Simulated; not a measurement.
# MoSi2: response to strain

Take MoSi₂ (space group I4/mmm, No. 139; a = 3.217 Å, c = 7.873 Å) as the base. Axes: x, y, z lie along a, b, c of the conventional cell.

Strains are applied to the cell and any free atomic positions relax; under biaxial strain the out-of-plane vector relaxes too.

Calculations: unnamed code, PBE, PAW, cutoff 420 eV, no spin-orbit coupling.

Candidates:
(a) isotropic strain +5.74 %
(b) tensor shear ε_yz = −0.32 %
(c) biaxial strain −2.29 %, plane normal [001], relaxed out of plane
(d) tensor shear ε_xy = +0.68 %

Notes on the quantities. energy relative to the base: free energy F.

Order them by energy relative to the base, lowest first.

(b) tensor shear ε_yz = −0.32 % (+0.3 meV/atom), (d) tensor shear ε_xy = +0.68 % (+1.5 meV/atom), (c) biaxial strain −2.29 %, plane normal [001], relaxed out of plane (+22 meV/atom), (a) isotropic strain +5.74 % (+0.211 eV/atom)

Without a gap, meshes like the base's 20×20×20 leave anisotropic stresses uncertain by several tenths of a GPa, and small strain energies with them. Whether these cells are dynamically stable was not tested. All final runs are without spin polarisation.
